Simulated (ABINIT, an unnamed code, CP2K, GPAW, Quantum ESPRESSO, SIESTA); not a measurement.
**Code comparison for N₂ (P2_13, 8 atoms in the cell)**

Self-consistent single point.

```
N2
1.0
    5.81510     0.00000     0.00000
    0.00000     5.81510     0.00000
    0.00000     0.00000     5.81510
N
8
Direct
  0.06390   0.06390   0.06390
  0.43610   0.93610   0.56390
  0.56390   0.43610   0.93610
  0.93610   0.56390   0.43610
  0.95414   0.95414   0.95414
  0.54586   0.04586   0.45414
  0.45414   0.54586   0.04586
  0.04586   0.45414   0.54586
```

All programs got the same cell, k-point mesh and kind of occupations (in the unnamed code's words: kpoints.mp_grid.grid = 6 6 6; scf.occupations.method = fermi_dirac; scf.occupations.width = 0.02 eV); potentials, basis and cutoffs are each program's usual ones.

| code | model | pressure (GPa) | largest force (eV/Å) | gap on the mesh (eV) | k-points | cutoff |
|---|---|---|---|---|---|---|
| GPAW | PBE, GPAW PAW datasets PBE (gpaw-data 1.0.1) | – | 0.543 | 7.472 | 24 | 950 eV |
| CP2K | PBE, GPW, DZVP-MOLOPT-SR-GTH basis, GTH-PBE potentials (GTH_POTENTIALS) | 2.54 | 2.085 | 7.578 | 112 | grid 400 Ry |
| unnamed code | PBE, PAW files | -0.56 | 0.561 | 7.471 | 24 | 420 eV |
| ABINIT | PBE, norm-conserving pseudopotentials (PseudoDojo nc-sr-05 PBE standard) | -0.20 | 0.409 | 7.460 | 24 | 84 Ry |
| Quantum ESPRESSO | PBE, GBRV 1.5 ultrasoft (PBE) pseudopotentials | 0.58 | 0.320 | 7.422 | 24 | 40 Ry |
| SIESTA | GGA PBE, numerical atomic orbitals DZP, PseudoDojo PBE standard norm-conserving potentials (rewritten from UPF to PSML) | 3.35 | 4.051 | 7.650 | 132 | grid 400 Ry |

Size of the force on each atom (eV/Å):

```
code                 N1     N2     N3     N4     N5     N6     N7     N8
----------------  -----  -----  -----  -----  -----  -----  -----  -----
GPAW              0.543  0.543  0.543  0.543  0.526  0.526  0.526  0.526
CP2K              2.085  2.085  2.085  2.085  2.008  2.008  2.008  2.008
unnamed           0.561  0.561  0.561  0.561  0.545  0.545  0.545  0.545
ABINIT            0.409  0.409  0.409  0.409  0.393  0.393  0.393  0.393
Quantum ESPRESSO  0.304  0.304  0.304  0.304  0.320  0.320  0.320  0.320
SIESTA            4.035  4.035  4.035  4.035  4.051  4.051  4.051  4.051
```

Sizes hide the direction: the forces of Quantum ESPRESSO stretch the N–N bonds, while those of GPAW, the unnamed code and ABINIT shorten them, so these differ by more than their sizes suggest.

A dash marks a value that a program does not give, or that is left out as unsure.

Gaps are read on the mesh.

The spread over the programs that give each value: pressure within 3.91 GPa; largest force within 3.731 eV/Å; gap on the mesh within 0.228 eV.

The starting cell comes from a database of computed structures (which also holds hypothetical and non-ambient phases and stackings), without a prior relaxation at this level.

### Question
Why do the programs differ, and what cannot be compared?

### Answer
Differences of this kind can come from the potentials, where these differ, and from what each basis and cutoff leave unconverged. The zero of total energies and Fermi levels follows the potentials and each program's conventions, so they are not compared here. CP2K and SIESTA use small atom-centred bases, whose incompleteness enters pressures, forces and empty levels differently from a plane-wave cutoff. The unnamed code's pressure is given at a fixed set of plane waves, as the other plane-wave codes print theirs; with its correction for the finite basis it is -0.37 GPa. The pressure of GPAW is left out: its cutoff lies under the one at which its stress was checked. The pressures of CP2K and SIESTA stand apart from the others; their bases, cutoffs or potentials may be behind it, which these runs do not show. The forces on the atoms even differ in direction between some programs, since the bond is close to its equilibrium length and small differences in the potentials and basis decide whether it is pushed or pulled. The programs reduce the same mesh by symmetry to different extents, which changes the work and not the result.

Left out of this page: FLEUR (stopped by limits of time or memory).

Keys are those of the unnamed code.
